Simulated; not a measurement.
AlSb (F-43m): electron mass 0.365 mₑ, hole mass 0.394 mₑ, dielectric constants ε∞ = 11.7 and ε₀ = 13.1, effective LO phonon energy 41 meV (band masses from PBEsol with spin-orbit coupling, rigid bands, cell and atoms relaxed with PBEsol; dielectric constants and zone-centre modes from LDA on its own relaxed cell).

Task: Estimate a shallow donor's binding energy, its radius and the Mott density in the hydrogenic model.

Result: E_d = 13.606 eV × m/ε₀² = 28.9 meV and a = 0.0529 nm × ε₀/m = 1.90 nm; n^(1/3) a = 0.26 gives 2.6e18 cm⁻³. The orbit spans many cells, so the model is sensible.

Task: Bracket the exciton binding energy.

Result: The reduced mass is 0.189 mₑ, which gives 15.0 meV with ε₀ and 18.8 meV with ε∞. Both lie under the phonon energy, so the ions follow and the static value is the better guide.

The masses are conductivity masses at 300 K, averaged over the equivalent conduction valleys and over heavy and light holes, and are used here as if each carrier had one isotropic parabolic band. AlSb's gap is indirect, so the exciton is an indirect one. The masses carry the functional's gap error.
